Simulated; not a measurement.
**Amorphous La$_{6}$Nb$_{12}$O$_{39}$**

A CHGNet melt-quench gave the starting glass, which DFT then relaxed. O atoms were pushed apart under 1.9 Å during the dynamics, to hinder bonds among them. The hot cell started wider than the set density and was brought back towards it in steps. It is the lowest in DFT energy of 2 quenches. It is a model cell: composition and starting density were chosen by hand, and all elements were melted together. No dispersion term was used.

Methods: PBE, scalar-relativistic without spin-orbit coupling; r2SCAN, scalar-relativistic without spin-orbit coupling; HSE06, scalar-relativistic without spin-orbit coupling. Geometry, pressure, stress and energy are those of the PBE run. Its sampling: a 2×2×2 Γ-centred mesh; Fermi-Dirac width 0.02 eV; no spin polarisation. Other functionals are single points at the zone centre (r2SCAN at 500 eV; exact exchange cut at the cell's faces), free to take moments where seeds were set. At PBE the levels at the filled edge of the gap are localised (band-tail or defect states).

Number of atoms in the cell: 57
Density (volume relaxed, without dispersion): 4.97 g/cm³
Volume per atom: 15.07 Å³
Pressure on a 2×2×2 Γ-centred mesh: 0.07 GPa
Largest force and stress component on that mesh (the relaxation ran on the zone centre alone): 0.08 eV/Å and 0.2 GPa
Energy relative to Nb2O5 (C2/m) + hexagonal La2O3 (lowest mix at this level among the phases computed, not always the ambient ones): -9 meV/atom
Level gap on a 2×2×2 Γ-centred mesh (PBE): 3.08 eV
Level gap at the zone centre (PBE): 3.15 eV
Level gap at the zone centre (r2SCAN): 3.50 eV
Level gap at the zone centre (HSE06): 4.49 eV

Bonds are counted up to La-La 3.96 Å, La-Nb 3.54 Å, La-O 3.04 Å, Nb-Nb 3.12 Å, Nb-O 2.64 Å, O-O 1.58 Å. Two cations that share two anions don't count as bonded, nor two that share one unless they lie closer than La-La 3.85 Å, La-Nb 3.45 Å, Nb-Nb 3.04 Å.

```json
{
 "Mean coordination of La by anions": "6.83 (3 with 6, 2 with 7, 1 with 9)",
 "Mean coordination of Nb by anions": "5.42 (2 with 4, 3 with 5, 7 with 6)",
 "Mean coordination of O": "2.72 (17 with 2, 16 with 3, 6 with 4)",
 "Mean Nb-O bond": "1.994 Å (spread 0.165 Å, 65 counted)",
 "Mean La-O bond": "2.531 Å (spread 0.148 Å, 41 counted)"
}
```

Its density started from a set value of 5.28 g/cm³. Cooling (nominally 360 K/ps over its main leg) ran many orders faster than in experiment, which tends to leave more defects and strain. Values belong to this one cell and scatter from quench to quench. Volume and shape were free in the relaxation.
